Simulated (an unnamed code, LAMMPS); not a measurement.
## Si sphere of 47 atoms, radius 0.65 nm, coherent in Ge, 6x6x6 cubic cells at the host's lattice parameter

Cell 34.56 × 34.56 × 34.56 Å, Si47Ge1681, 1728 atoms. Prepared with Tersoff's 1989 multicomponent potential (SiCGe.tersoff) in LAMMPS: minimisation. The cell was held fixed at both levels. It is stretched for the classical potential (tension of 3.9 GPa), but nearly free of stress in PBE (0.2 GPa).

That structure was relaxed on with PBE, support functions at accuracy medium on the grid of 370 eV (unnamed code). Basis: localised support functions (accuracy medium) on a full density matrix. k-points: zone centre alone; occupations: Fermi-Dirac, 0.010 eV; spin polarisation not allowed. Scalar-relativistic, no spin-orbit coupling.

### Question
What does DFT change in the classical structure?

### Answer
The energy falls by 0.6 meV an atom over 3 steps; atoms move by 0.013 Å root mean square, 0.05 Å at most.
| quantity | classical minimum | after DFT steps |
|---|---|---|
| 4-fold atoms (%) | 100.0 | 100.0 |
| spread of bond angles (°) | 0.4 | 0.5 |
| energy over the crystals, with Ge at this cell's lattice parameter, each by its own level (eV/atom) | 0.003 | 0.002 |
